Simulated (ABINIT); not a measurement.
## ABINIT on Sr2CdAu3 (Cm, 6 atoms in the cell)

No slip was planted in this input, yet its SCF did not converge at the first settings. Method: DFT, LDA (PW92), plane waves, PAW (JTH v2.0 LDA PAW).

The input file:

```
# Sr2CdAu3, JTH v2.0 LDA PAW
pp_dirpath "./"
pseudos "Sr.LDA_PW-JTH.xml, Cd.LDA_PW-JTH.xml, Au.LDA_PW-JTH.xml"
acell 11.5532636461 11.5532636461 14.5077787488
rprim
         0.9171073397   -0.3986403486   -0.0000000000
         0.9171073397    0.3986403486   -0.0000000000
        -0.6669123387    0.0000000000    0.7451361838
natom 6
ntypat 3
znucl 38 48 79
typat 1 1 2 3 3 3
xcart
         2.0072396507    0.0000000000    4.5788418306
         4.0444671874    0.0000000000    1.1726553395
        -1.2196101918    0.0000000000    3.4412534564
         7.4390775757   -0.0000000000    2.2358193712
         5.2802795534    0.0000000000    4.5319333288
         0.7303255636    0.0000000000    1.2010864680
      Angstrom
ecut 707 eV
pawecutdg 1415 eV
ixc 7
occopt 7
tsmear 0.05 eV
nband 42
kptopt 1
ngkpt 4 4 3
nshiftk 1
shiftk 0 0 0
nstep 60
tolvrs 1.0e-11
prtwf 0
prtden 0
```

Output, abridged:

```
--- !BeginCycle
solver: {iscf: 17, nstep: 60, nline: 4, wfoptalg: 10, }
tolerances: {tolvrs: 1.00E-11, }
...

     iter   Etot(hartree)      deltaE(h)  residm     nres2
 ETOT  1  -212.61428635738    -2.126E+02 1.153E-01 9.549E+01
 ETOT  2  -213.33087117623    -7.166E-01 1.472E-02 6.353E+01
 ETOT  3  -213.14581920166     1.851E-01 9.149E-03 2.049E+01
 ETOT  4  -213.13448972952     1.133E-02 4.756E-03 6.986E+00
 ETOT  5  -213.12573597705     8.754E-03 1.702E-03 1.020E+00
   [... 51 lines left out ...]
 ETOT 57  -213.12756685851     5.400E-13 4.011E-06 1.097E-09
 ETOT 58  -213.12756685850     1.705E-13 4.347E-06 1.502E-09
 ETOT 59  -213.12756685850     1.222E-12 3.342E-06 1.062E-09
 ETOT 60  -213.12756685851    -5.855E-12 3.615E-06 2.317E-09

 Cartesian components of stress tensor (hartree/bohr^3)
  sigma(1 1)=  1.60792180E-04  sigma(3 2)=  0.00000000E+00
  sigma(2 2)=  2.36297345E-04  sigma(3 1)=  3.16390468E-05
  sigma(3 3)=  1.87636283E-04  sigma(2 1)=  0.00000000E+00
 scprqt:  WARNING -
  nstep=   60 was not enough SCF cycles to converge;
  density residual=  2.317E-09 exceeds tolvrs=  1.000E-11

 ----iterations are completed or convergence reached----

 reduced coordinates (array xred) for    6 atoms
       0.544450002344      0.544450002344      0.800420003517
       0.454260001962      0.454260001962      0.204990000898
       0.165900000703      0.165900000703      0.601560002634
   [... lines left out ...]
              =  6.113723806348  6.113723806348  7.677185861131 angstroms
 Fermi (or HOMO) energy (hartree) =   0.21031   Average Vxc (hartree)=  -0.36883
 Eigenvalues (hartree) for nkpt=  17  k points:
 prteigrs : prtvol=0 or 1, do not print more k-points.

--- !EnergyTerms
kinetic             :  5.75638531449706E+01
hartree             :  3.98301776593712E+01
xc                  : -2.56388575779571E+01
Ewald energy        : -1.78536545990177E+02
psp_core            :  1.07110898543896E+01
local_psp           : -1.33378296914869E+02
internal            : -2.13127357713342E+02
'-kT*entropy'       : -2.17605261764387E-04
total_energy        : -2.13127575318604E+02
total_energy_eV     : -5.79949626314560E+03
...

-Cartesian components of stress tensor (GPa)         [Pressure= -5.7344E+00 GPa]
- sigma(1 1)=  4.73066847E+00  sigma(3 2)=  0.00000000E+00
- sigma(2 2)=  6.95210675E+00  sigma(3 1)=  9.30852738E-01
- sigma(3 3)=  5.52044912E+00  sigma(2 1)=  0.00000000E+00

 Calculation completed.
```

### Question
Which changes of the SCF settings fix it?

### Answer
This is not unique; one that fits is Convergence came with: nstep: 60 → 200.

| change | ending | iterations | energy (eV/atom) | net moment (μB/atom) |
|---|---|---|---|---|
| nstep: 60 → 200 | converged | 67 | -966.5828 | – |

These are the values that this program gave, and no reference: the one-centre exchange-correlation terms come from a truncated expansion.

The starting cell comes from a database of computed structures (which also holds hypothetical and non-ambient phases and stackings), without a prior relaxation at this level. Its lattice was rescaled by a random factor within 2.5 % of one.
